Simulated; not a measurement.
Start of a relaxation of Ge/GaAs (001) superlattice on GaAs, mixed-cation interfaces in a 1x2 pattern:

```xyz
48
Lattice="4.0642 0.0000 0.0000 0.0000 8.1283 0.0000 0.0000 0.0000 34.5015" Properties=species:S:1:pos:R:3 pbc="T T T"
Ga     0.0000     0.0000    34.5015
Ge     0.0000     4.0642     0.0000
Ge     2.0321     0.0000     1.4397
Ge     2.0321     4.0642     1.4397
Ge     2.0321     2.0321     2.8794
Ge     2.0321     6.0963     2.8794
Ge     0.0000     2.0321     4.3190
Ge     0.0000     6.0963     4.3190
Ge     0.0000     0.0000     5.7587
Ge     0.0000     4.0642     5.7587
Ge     2.0321     0.0000     7.1984
Ge     2.0321     4.0642     7.1984
Ge     2.0321     2.0321     8.6381
Ge     2.0321     6.0963     8.6381
Ge     0.0000     2.0321    10.0778
Ge     0.0000     6.0963    10.0778
Ge     0.0000     0.0000    11.5175
Ge     0.0000     4.0642    11.5175
Ge     2.0321     0.0000    12.9572
Ge     2.0321     4.0642    12.9572
Ge     2.0321     2.0321    14.3968
Ge     2.0321     6.0963    14.3968
Ge     0.0000     2.0321    15.8365
Ge     0.0000     6.0963    15.8365
Ga     0.0000     0.0000    17.2762
Ge     0.0000     4.0642    17.2762
As     2.0321     0.0000    18.7116
As     2.0321     4.0642    18.7116
Ga     2.0321     2.0321    20.1471
Ga     2.0321     6.0963    20.1471
As     0.0000     2.0321    21.5825
As     0.0000     6.0963    21.5825
Ga     0.0000     0.0000    23.0180
Ga     0.0000     4.0642    23.0180
As     2.0321     0.0000    24.4534
As     2.0321     4.0642    24.4534
Ga     2.0321     2.0321    25.8889
Ga     2.0321     6.0963    25.8889
As     0.0000     2.0321    27.3243
As     0.0000     6.0963    27.3243
Ga     0.0000     0.0000    28.7597
Ga     0.0000     4.0642    28.7597
As     2.0321     0.0000    30.1952
As     2.0321     4.0642    30.1952
Ga     2.0321     2.0321    31.6306
Ga     2.0321     6.0963    31.6306
As     0.0000     2.0321    33.0660
As     0.0000     6.0963    33.0660
```

The numbers are results of PBE (plane waves to 420 eV, PAW), not measurements. Scalar-relativistic, without spin–orbit coupling. Its k-point mesh 8×4×1, Fermi–Dirac width 0.01 eV.

Held fixed: cell quantities a, b, angles; free forces relaxed under 0.025 eV/Å.

Question: What does it relax into, and how much energy is released?

Answer: The energy falls by 0.138 eV, and the end has space group Pmm2, which the start had and the run cannot lower.

```xyz
48
Lattice="4.0642 0.0000 0.0000 0.0000 8.1283 0.0000 0.0000 0.0000 34.5686" Properties=species:S:1:pos:R:3 pbc="T T T"
Ga     0.0000     0.0000    34.6519
Ge     0.0000     4.0642     0.0059
Ge     2.0321     0.0000     1.4354
Ge     2.0321     4.0642     1.4648
Ge     2.0321     2.0060     2.8863
Ge     2.0321     6.1224     2.8863
Ge     0.0000     2.0519     4.3347
Ge     0.0000     6.0765     4.3347
Ge     0.0000     0.0000     5.7537
Ge     0.0000     4.0642     5.7940
Ge     2.0321     0.0000     7.2031
Ge     2.0321     4.0642     7.2367
Ge     2.0321     2.0209     8.6594
Ge     2.0321     6.1075     8.6594
Ge     0.0000     2.0202    10.1035
Ge     0.0000     6.1081    10.1035
Ge     0.0000     0.0000    11.5644
Ge     0.0000     4.0642    11.5227
Ge     2.0321     0.0000    13.0143
Ge     2.0321     4.0642    12.9581
Ge     2.0321     2.0624    14.4269
Ge     2.0321     6.0659    14.4269
Ge     0.0000     1.9808    15.8692
Ge     0.0000     6.1476    15.8692
Ga     0.0000     0.0000    17.3226
Ge     0.0000     4.0642    17.2043
As     2.0321     0.0000    18.7602
As     2.0321     4.0642    18.7384
Ga     2.0321     2.0074    20.1875
Ga     2.0321     6.1210    20.1875
As     0.0000     2.0507    21.6240
As     0.0000     6.0777    21.6240
Ga     0.0000     0.0000    23.0428
Ga     0.0000     4.0642    23.0792
As     2.0321     0.0000    24.4831
As     2.0321     4.0642    24.5138
Ga     2.0321     2.0214    25.9332
Ga     2.0321     6.1070    25.9332
As     0.0000     2.0193    27.3714
As     0.0000     6.1090    27.3714
Ga     0.0000     0.0000    28.8290
Ga     0.0000     4.0642    28.7822
As     2.0321     0.0000    30.2787
As     2.0321     4.0642    30.2158
Ga     2.0321     2.0650    31.6800
Ga     2.0321     6.0633    31.6800
As     0.0000     2.0204    33.1258
As     0.0000     6.1080    33.1258
```
